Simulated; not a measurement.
```
CELL_PARAMETERS angstrom
      0.00000     5.44450     5.44450
      5.44450     0.00000     5.44450
      5.44450     5.44450     0.00000
ATOMIC_POSITIONS crystal
  K  0.50000 0.50000 0.50000
  Cs 0.75000 0.75000 0.75000
  Cs 0.25000 0.25000 0.25000
  In 0.00000 0.00000 0.00000
  Cl 0.76950 0.23050 0.23050
  Cl 0.23050 0.76950 0.76950
  Cl 0.23050 0.76950 0.23050
  Cl 0.76950 0.23050 0.76950
  Cl 0.23050 0.23050 0.76950
  Cl 0.76950 0.76950 0.23050
```

The cell is a database entry relaxed within its symmetry; it need not be the phase found at ambient conditions.

Is this relaxed cell dynamically stable according to harmonic phonons (finite displacements on a 2×2×2 mesh, DFT at the PBEsol level, k mesh 4×4×4)? If not, where is the strongest instability?

No. The softest mode is 38i cm⁻¹ at q = (0.000, 0.000, 0.000) in fractions of the reciprocal vectors of this cell, and 8 of the 8 wave vectors of the mesh carry a mode beyond 15i cm⁻¹.
